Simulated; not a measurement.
Given:

End structure of F on the 1x1 (100) surface of rock-salt TiC (cut with top plane C + Ti), one in a 2x2 cell, started at the site 'bridge C-Ti (span 2.2 Å)':

```xyz
33
Lattice="6.1278 0.0000 0.0000 0.0000 6.1278 0.0000 0.0000 0.0000 25.5000" Properties=species:S:1:pos:R:3 pbc="T T T"
C      0.0000     0.0000     9.4610
C      0.0000     3.0639     9.4610
C      3.0639     0.0000     9.4610
C      3.0639     3.0639     9.4610
Ti     1.5320     1.5320     9.5815
Ti     1.5320     4.5959     9.5815
Ti     4.5959     1.5320     9.5815
Ti     4.5959     4.5959     9.5815
C      1.5320     1.5320    11.6665
C      1.5320     4.5959    11.6665
C      4.5959     1.5320    11.6665
C      4.5959     4.5959    11.6665
Ti     0.0000     0.0000    11.6842
Ti     0.0000     3.0639    11.6842
Ti     3.0639     0.0000    11.6842
Ti     3.0639     3.0639    11.6842
C     -0.0003    -0.0003    13.8004
C     -0.0003     3.0637    13.8436
C      3.0637    -0.0003    13.8436
C      3.0636     3.0636    13.8156
Ti     1.5175     1.5175    13.8362
Ti     1.5174     4.6099    13.8362
Ti     4.6099     1.5174    13.8362
Ti     4.6099     4.6099    13.8362
C      1.5499     1.5499    16.0204
C      1.5501     4.5770    16.0201
C      4.5770     1.5501    16.0201
C      4.5769     4.5769    16.0198
Ti    -0.0005    -0.0005    16.2442
Ti    -0.0004     3.0635    15.9268
Ti     3.0635    -0.0004    15.9268
Ti     3.0635     3.0635    15.9117
F     -0.0025    -0.0025    18.0526
```

Set-up: 33 atoms, 6.6 Å thick at the start under the adsorbate (thin: gaps and levels are the slab's own); mesh 5x5x1; 0.1 eV smearing; dipole correction on; single point; on the structure that PBE left under its start's symmetry; no spin, no spin-orbit, no U, no dispersion correction. At the end it is bonded to Ti. In PBE it is, or lies within 0.03 eV of, the lowest of the starts that converged; the order may differ at this level.

A negative adsorption energy means that the adsorbate is more stable on the surface than in its reference.

What is the computed adsorption energy against ½ F2(g) at the same level (r2SCAN, at the PBE geometry)?

-3.08 eV

Predict the change of the work function from r2SCAN, at the PBE geometry.

1.77 eV

Give the change of the step from the bottom to the top vacuum level, against the clean slab at the level r2SCAN, at the PBE geometry.

1.69 eV

Estimate the work function of the top face that r2SCAN, at the PBE geometry returns for this input.

6.28 eV
